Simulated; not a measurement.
Consider the following.

```xyz
2
Lattice="2.7764 0.0000 0.0081 -1.3882 2.4045 -0.0040 0.0130 0.0000 4.4809" Properties=species:S:1:pos:R:3 pbc="T T T"
Re     1.3980     0.8015     3.3647
Re     0.0032     1.6030     1.1202
```

No spin polarisation.

Method: Kohn–Sham DFT with the PBE functional, run with PAW and 420 eV plane waves, without spin-orbit coupling. k-mesh 24×24×13 (Γ-centred); smearing 0.1 eV (Fermi–Dirac).

Task: Predict the space group and stress.

Result: 
* **Space group**: C2/c (No. 15)
* **Stress (xx, yy, zz, yz, xz, xy; compression positive)**: (0.0, 0.0, 0.0, 0.0, -0.9, 0.0) GPa

The cells carry an imposed strain or load. Stability against distortions was not tested. The final runs are not spin-polarised. The cell was made from Re in the hcp (Mg type) structure (space group P6_3/mmc, No. 194) by this change: tensor shear ε_xz = +0.29 %.
